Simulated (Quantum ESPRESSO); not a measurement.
Output of a Quantum ESPRESSO run (abridged):

```
     file Zr.pz-spn-kjpaw_psl.1.0.0.UPF: wavefunction(s)  4S 4P renormalized
     file Nb.pz-spn-kjpaw_psl.1.0.0.UPF: wavefunction(s)  4S 4P 4D renormalized
     file Co.pz-n-kjpaw_psl.1.0.0.UPF: wavefunction(s)  4S 3D renormalized
     Message from routine setup:
     using ibrav=0 with symmetry is DISCOURAGED, use correct ibrav instead
     G-vector sticks info
     --------------------
     sticks:   dense  smooth     PW     G-vecs:    dense   smooth      PW
     Sum        1891    1261    367                54193    29603    4645

     bravais-lattice index     =            0
     lattice parameter (alat)  =       9.1115  a.u.
     unit-cell volume          =     534.8827 (a.u.)^3
     number of atoms/cell      =            6
     number of atomic types    =            3
     number of electrons       =        61.00
     number of Kohn-Sham states=           37
     kinetic-energy cutoff     =      55.0000  Ry
     charge density cutoff     =     330.0000  Ry
     scf convergence threshold =      1.0E-10
     mixing beta               =       0.4000
     number of iterations used =            8  plain     mixing
     Exchange-correlation= SLA  PZ   NOGX NOGC
                           (   1   1   0   0   0   0   0)

     crystal axes: (cart. coord. in units of alat)
               a(1) = (   0.000000   0.707107   0.707107 )
               a(2) = (   0.707107   0.000000   0.707107 )
               a(3) = (   0.707107   0.707107   0.000000 )

     reciprocal axes: (cart. coord. in units 2 pi/alat)
               b(1) = ( -0.707107  0.707107  0.707107 )
               b(2) = (  0.707107 -0.707107  0.707107 )
               b(3) = (  0.707107  0.707107 -0.707107 )

     ./Zr.pz-spn-kjpaw_psl.1.0.0.UPF
     Pseudo is Projector augmented-wave + core cor, Zval = 12.0
     Shape of augmentation charge: PSQ
     Using radial grid of 1225 points,  6 beta functions with:
     Q(r) pseudized with 0 coefficients

   [... lines left out ...]
     Co              0.333

     24 Sym. Ops. (no inversion) found

   Cartesian axes

     site n.     atom                  positions (alat units)
         1        Zr     tau(   1) = (   0.0000000   0.0000000   0.0000000  )
         2        Nb     tau(   2) = (   1.0606602   1.0606602   1.0606602  )
         3        Co     tau(   3) = (   0.5298917   0.5298917   0.5298917  )
         4        Co     tau(   4) = (   0.5298917   0.8843219   0.8843219  )
         5        Co     tau(   5) = (   0.8843219   0.8843219   0.5298917  )
         6        Co     tau(   6) = (   0.8843219   0.5298917   0.8843219  )

     number of k points=    10  Marzari-Vanderbilt smearing, width (Ry)=  0.0073
                       cart. coord. in units 2pi/alat
        k(    1) = (   0.0000000   0.0000000   0.0000000), wk =   0.0080000
        k(    2) = (   0.1414214   0.1414214  -0.1414214), wk =   0.0640000
        k(    3) = (   0.2828427   0.2828427  -0.2828427), wk =   0.0640000
   [... 7 lines left out ...]

     Dense  grid:    54193 G-vectors     FFT dimensions: (  54,  54,  54)

     Smooth grid:    29603 G-vectors     FFT dimensions: (  45,  45,  45)

     Initial potential from superposition of free atoms

     starting charge      60.9963, renormalised to      61.0000
     Self-consistent Calculation

     iteration #  1     ecut=    55.00 Ry     beta= 0.40
     Davidson diagonalization with overlap
     ethr =  1.00E-02,  avg # of iterations =  1.9

     total energy              =   -1254.16720161 Ry
     estimated scf accuracy    <       1.56202652 Ry

     total magnetization       =     3.81 Bohr mag/cell
     absolute magnetization    =     4.52 Bohr mag/cell

     iteration #  2     ecut=    55.00 Ry     beta= 0.40
     Davidson diagonalization with overlap
     ethr =  2.56E-03,  avg # of iterations =  5.5

     total energy              =   -1253.85697929 Ry
     estimated scf accuracy    <      16.83796238 Ry

     total magnetization       =     6.17 Bohr mag/cell
     absolute magnetization    =     6.94 Bohr mag/cell

     iteration #  3     ecut=    55.00 Ry     beta= 0.40
     Davidson diagonalization with overlap
     ethr =  2.56E-03,  avg # of iterations =  3.4

     total energy              =   -1254.76601034 Ry
     estimated scf accuracy    <       0.25137698 Ry

     total magnetization       =     4.77 Bohr mag/cell
     absolute magnetization    =     5.42 Bohr mag/cell

   [... 20 blocks of this kind left out ...]

     iteration # 24     ecut=    55.00 Ry     beta= 0.40
     Davidson diagonalization with overlap
     ethr =  2.54E-13,  avg # of iterations =  4.5

     total energy              =   -1254.94762175 Ry
     estimated scf accuracy    <          1.6E-10 Ry

     total magnetization       =     1.06 Bohr mag/cell
     absolute magnetization    =     1.31 Bohr mag/cell

     iteration # 25     ecut=    55.00 Ry     beta= 0.40
     Davidson diagonalization with overlap
     ethr =  2.54E-13,  avg # of iterations =  5.0

     Magnetic moment per site  (integrated on atomic sphere of radius R)
     atom   1 (R=0.242)  charge=  9.6273  magn= -0.0361
     atom   2 (R=0.242)  charge= 10.6817  magn= -0.0357
     atom   3 (R=0.206)  charge=  7.5103  magn=  0.2937
     atom   4 (R=0.206)  charge=  7.5103  magn=  0.2937
     atom   5 (R=0.206)  charge=  7.5103  magn=  0.2937
     atom   6 (R=0.206)  charge=  7.5103  magn=  0.2937
     End of self-consistent calculation

 ------ SPIN UP ------------

          k = 0.0000 0.0000 0.0000 (  3695 PWs)   bands (ev):

   -39.2555 -32.6060 -15.3953 -15.3953 -15.3953 -10.7649 -10.7649 -10.7649
     7.7375  11.2275  11.6177  11.6177  11.6177  12.8225  12.8225  12.8225
    12.8937  12.8937  13.5949  13.5949  14.6301  14.6301  14.6301  14.9004
    14.9004  14.9004  14.9123  14.9123  14.9752  14.9752  14.9752  16.2213
    16.2213  16.2213  16.7063  16.7063  16.7063

          k = 0.1414 0.1414-0.1414 (  3689 PWs)   bands (ev):

   -39.2551 -32.6064 -15.3966 -15.3966 -15.3958 -10.7694 -10.7626 -10.7626
     8.2100  11.3167  11.6168  11.6168  11.7848  12.4565  12.7990  12.7990
    12.9751  12.9751  13.7324  13.7324  14.0827  14.2661  14.2661  14.7238
    14.7959  14.7959  14.9540  14.9856  14.9856  15.3750  15.3750  15.3937
    16.1820  16.1820  16.2212  16.7145  16.7145

   [... 8 blocks of this kind left out ...]

 ------ SPIN DOWN ----------

          k = 0.0000 0.0000 0.0000 (  3695 PWs)   bands (ev):

   -39.2761 -32.6280 -15.4182 -15.4182 -15.4182 -10.7897 -10.7897 -10.7897
     7.7614  11.4206  11.7688  11.7688  11.7688  13.0133  13.0133  13.0133
    13.1119  13.1119  13.5852  13.5852  14.7602  14.7602  14.7602  15.0033
    15.0033  15.0033  15.1820  15.1820  15.2454  15.2454  15.2454  16.5233
    16.5233  16.5233  16.7959  16.8324  16.8324

          k = 0.1414 0.1414-0.1414 (  3689 PWs)   bands (ev):

   -39.2757 -32.6285 -15.4195 -15.4195 -15.4187 -10.7942 -10.7873 -10.7873
     8.2356  11.4874  11.7415  11.7415  11.9430  12.6152  12.9843  12.9843
    13.1938  13.1938  13.8011  13.8011  14.1915  14.4001  14.4001  14.9122
    15.0152  15.0152  15.2231  15.2295  15.2295  15.4825  15.5445  15.5445
    16.3900  16.3900  16.5233  16.8842  16.8842

   [... 8 blocks of this kind left out ...]

     the Fermi energy is    15.6998 ev

!    total energy              =   -1254.94762175 Ry
     estimated scf accuracy    <          8.5E-11 Ry
     smearing contrib. (-TS)   =       0.00031790 Ry
     internal energy E=F+TS    =   -1254.94793965 Ry

     The total energy is F=E-TS. E is the sum of the following terms:
     one-electron contribution =     -20.75804131 Ry
     hartree contribution      =      79.17888815 Ry
     xc contribution           =    -164.68982598 Ry
     ewald contribution        =    -406.49591882 Ry
     one-center paw contrib.   =    -742.18304169 Ry

     total magnetization       =     1.06 Bohr mag/cell
     absolute magnetization    =     1.31 Bohr mag/cell

     convergence has been achieved in  25 iterations

     Forces acting on atoms (cartesian axes, Ry/au):

     atom    1 type  1   force =    -0.00000000   -0.00000000    0.00000000
     atom    2 type  2   force =     0.00000000    0.00000000    0.00000000
     atom    3 type  3   force =     0.00052840    0.00052840    0.00052840
     atom    4 type  3   force =     0.00052840   -0.00052840   -0.00052840
     atom    5 type  3   force =    -0.00052840   -0.00052840    0.00052840
     atom    6 type  3   force =    -0.00052840    0.00052840   -0.00052840

     Total force =     0.001830     Total SCF correction =     0.000008

          total   stress  (Ry/bohr**3)                   (kbar)     P=     -146.84
  -0.00099817   0.00000000   0.00000000         -146.84        0.00        0.00
   0.00000000  -0.00099817   0.00000000            0.00     -146.84        0.00
   0.00000000   0.00000000  -0.00099817            0.00        0.00     -146.84

   JOB DONE.
```

What input produced this log?

Other spellings and defaults could give the same log, and not every line can be read from it. The input that was run (DFT, LDA (PZ), plane waves, PSlibrary PAW (LDA) pseudopotentials):

```fortran
&control
  calculation = 'scf',
  prefix = 'pwscf',
  outdir = './work',
  pseudo_dir = './',
  tprnfor = .true.,
  tstress = .true.,
/
&system
  ibrav = 0,
  nat = 6,
  ntyp = 3,
  ecutwfc = 55,
  ecutrho = 330,
  occupations = 'smearing',
  smearing = 'marzari-vanderbilt',
  degauss = 0.0073499,
  nspin = 2,
  starting_magnetization(3) = 0.333,
/
&electrons
  conv_thr = 1e-10,
  mixing_beta = 0.4,
/
ATOMIC_SPECIES
Zr    91.2240  Zr.pz-spn-kjpaw_psl.1.0.0.UPF
Nb    92.9064  Nb.pz-spn-kjpaw_psl.1.0.0.UPF
Co    58.9332  Co.pz-n-kjpaw_psl.1.0.0.UPF
CELL_PARAMETERS angstrom
   0.0000000000     3.4093950000     3.4093950000
   3.4093950000     0.0000000000     3.4093950000
   3.4093950000     3.4093950000     0.0000000000
ATOMIC_POSITIONS crystal
Zr    0.0000000000    0.0000000000    0.0000000000
Nb    0.7500000000    0.7500000000    0.7500000000
Co    0.3746900000    0.3746900000    0.3746900000
Co    0.8759300000    0.3746900000    0.3746900000
Co    0.3746900000    0.3746900000    0.8759300000
Co    0.3746900000    0.8759300000    0.3746900000
K_POINTS automatic
5 5 5  0 0 0
```

The starting cell comes from a database of computed structures (which also holds hypothetical and non-ambient phases and stackings), without a prior relaxation at this level. The moments shrank to a small part of their start, a low-spin state that need not be the lowest. With a pressure of about -15 GPa the cell is away from its equilibrium volume at this level.
